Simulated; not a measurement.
# Effect of 2 layers on MgS

Consider MgS in the rock salt structure (space group Fm-3m, No. 225; a = 5.155 Å).

Perturbation: a free-standing slab of 2 layers (4 atoms, 2 a layer) is cut normal to the stacking axis, with 15 Å of vacuum and the in-plane cell relaxed.

Computed with PBE-D3(BJ) (PAW, no spin-orbit coupling). Γ-centred 9×9×1 mesh, Fermi–Dirac width 0.05 eV, for the changed cell.

```json
[
 {"quantity": "layer's space group (with vacuum)", "base": "–", "changed": "P4/nmm (No. 129)", "shift": "–"},
 {"quantity": "shortest interatomic distance", "base": "2.578 Å", "changed": "2.536 Å", "shift": "-0.042 Å"},
 {"quantity": "band gap", "base": "2.85 eV", "changed": "3.42 eV", "shift": "+0.57 eV"},
 {"quantity": "gap character", "base": "–", "changed": "indirect, k = (0, 1/3, 0) in the run's primitive reciprocal basis → M", "shift": "–"},
 {"quantity": "smallest direct gap", "base": "3.95 eV", "changed": "3.75 eV", "shift": "-0.192 eV"},
 {"quantity": "excess energy per area of both faces (slab less bulk energy over the cell's area: twice a surface energy)", "base": "–", "changed": "1.30 J/m²", "shift": "–"},
 {"quantity": "thickness between the outermost nuclei", "base": "–", "changed": "2.88 Å", "shift": "–"}
]
```

The excess energy carries the mismatch between the slab's and the bulk's meshes. Stability against distortions was not tested. The base started in Pnma and relaxed to Fm-3m at this level. Labels are those of the standard path for the cell's own space group.
